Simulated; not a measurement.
## ZnS under a change: S vacancy

The reference is a 16-atom supercell of ZnS in the zinc blende structure (space group F-43m, No. 216; a = 5.443 Å) at its relaxed geometry.

One thing is altered: one S atom is removed, atoms relaxed at fixed cell, starting from a slightly rattled geometry.

Computed with DFT with PBE, PAW potentials and a 420 eV plane-wave cutoff, no spin-orbit coupling, earlier PAW set. k-mesh 4×4×4 (Γ-centred); smearing 0.01 eV (Fermi–Dirac).

```csv
quantity,base,changed,shift
pressure,0.0 GPa,-1.0 GPa,-1.0 GPa
largest displacement of a host atom from its site in the perfect cell,–,0.92 Å,–
mean distance from the defect site to its nearest host atoms,2.36 Å,2.29 Å,-0.07 Å
```

The cell is small, so the values are those of an ordered compound at a high defect concentration; dilute-limit values will differ. Seeded moments were not kept for S vacancy. The defect cell is spin-polarised and ends with 0.0 μB.
